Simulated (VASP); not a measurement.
# Lattice constant a of zinc-blende II-VI compounds: SCAN against PBE

VASP (plane waves, PAW); cells keep the symmetry of their structure type. Static lattice, each level at its own minimum.

Here x stands for PBE a and y for SCAN less PBE.

```
solid  PBE a (Å)  SCAN less PBE (Å)  cut-off (eV)
-----  ---------  -----------------  ------------
BeS        4.877             -0.018           520
ZnS        5.448             -0.078           520
BeTe       5.668             -0.027           520
ZnSe       5.740                  ?           520
CdS        5.938             -0.067           520
CdTe       6.625             -0.089           520
HgTe       6.656             -0.167           520
```

Task: Fit y against x with a straight line, and predict the withheld value at x = 5.740.

Result: With u = x - 5.9, the rows have u = -1.0230, -0.4520, -0.2320, 0.0380, 0.7250, 0.7560. Means: u -0.031333, y -0.0743. About the means, the sum of products is -0.14736 and the sum of squares of u is 2.3974; the slope is their ratio. Least squares gives y = -0.0763 - 0.06147·u. Residuals (row less fit): -0.0046, -0.0295, 0.0350, 0.0116, 0.0319, -0.0442; standard error 0.0361 (degrees of freedom: 4). The slope is -0.0615 with a standard error of 0.023. At the withheld row, u = -0.1600, so y = -0.0763 - 0.06147 × (-0.1600) = -0.0665 Å. The calculation gives -0.094 Å, 0.0275 Å below the prediction (18.5 % of the range of y in the table). The row lies between fitted rows. From the scatter of the fitted rows alone, a prediction at this place has a standard error of 0.0392 Å, so the miss is 0.7 times that.

CdS is here a metastable form; wurtzite is the usual one. The rows are a random draw from the solids of this series computed here; series whose standard error about the line passes 12 to 30 % of the range of y, or with no trend, aren't shown in this form.
